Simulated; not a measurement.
End structure of Li on the 1x1 (110) surface of zinc-blende GaAs (cut with top plane As + Ga), one in a 1x1 cell, started at the site 'top As':

Host crystal: zinc-blende GaAs, with a band gap (PBE, scalar-relativistic without spin-orbit coupling).

```
CELL_PARAMETERS angstrom
      4.06279     0.00000     0.00000
      0.00000     5.74565     0.00000
      0.00000     0.00000    27.50000
ATOMIC_POSITIONS crystal
  As 0.00000 0.76212 0.34384
  Ga 0.50000 0.55290 0.36878
  As 0.50000 0.22684 0.42632
  Ga 0.00000 0.97491 0.42348
  As 0.00000 0.73112 0.49947
  Ga 0.50000 0.47813 0.50098
  As 0.50000 0.23168 0.57596
  Ga 0.00000 0.96940 0.57444
  As 0.00000 0.76264 0.65515
  Ga 0.50000 0.51985 0.64644
  Li 0.00000 0.20900 0.66993
```

Set-up: 11 atoms, 8.6 Å thick at the start under the adsorbate (thin: gaps and levels are the slab's own); mesh 6x4x1; 0.01 eV smearing; dipole correction on; 4 atoms held, the rest relaxed; start symmetry kept, larger cells not searched; spin-polarised, ending with about 0.8 μB a cell, a value that depends on the mesh; orders that need a larger cell were not tried, no spin-orbit, no U, no dispersion correction. The slab shows no gap over 0.04 eV on its mesh. At the end it is bonded to As + 2 Ga. In PBE this state lies 0.08 eV over the lowest of the starts that converged ('top Ga').

A negative adsorption energy means that the adsorbate is more stable on the surface than in its reference.

**Question.** Give the work function of the top face at the level PBE.

**Answer.** 3.68 eV

**Question.** What adsorption energy against an atom of bcc Li does PBE give?

**Answer.** -5.9 kcal/mol

**Question.** What is the computed change of the step from the bottom to the top vacuum level, against the clean slab (PBE)?

**Answer.** -0.81 eV
